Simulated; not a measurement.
The reference is W in the bcc (W type) structure (space group Im-3m, No. 229; relaxed with 0.1 eV smearing).

```yaml
crystal:
  lattice:
    - [-1.58442, 1.58442, 1.58442]
    - [1.58442, -1.58442, 1.58442]
    - [1.58442, 1.58442, -1.58442]
  atoms:
    - { symbol: W, position: [0.00000, 0.00000, 0.00000] }
```

Cartesian axes are those of the cell as printed.

Method: r2SCAN (PAW; 500 eV plane waves; spin-orbit coupling left out).

The change: every lattice vector is shortened by 2.50 %, atoms relaxed at fixed cell.

Predict the stress tensor and what it implies for the stiffness.

Stress of the strained cell less that of the base (GPa, compression positive):
```
   28.3     0.0     0.0
    0.0    28.3     0.0
    0.0     0.0    28.3
```

Then B = −ΔP/(ΔV/V₀) with ΔV/V₀ = -0.0731 gives secant stiffness values (nonlinear terms included at this strain): B ≈ 387 GPa.

As a check, the harmonic strain energy −½ V₀ Δσ:ε is 110 meV/atom; the computed energy rise is 96 meV/atom.

No phonon test of stability was made. The final runs are not spin-polarised.
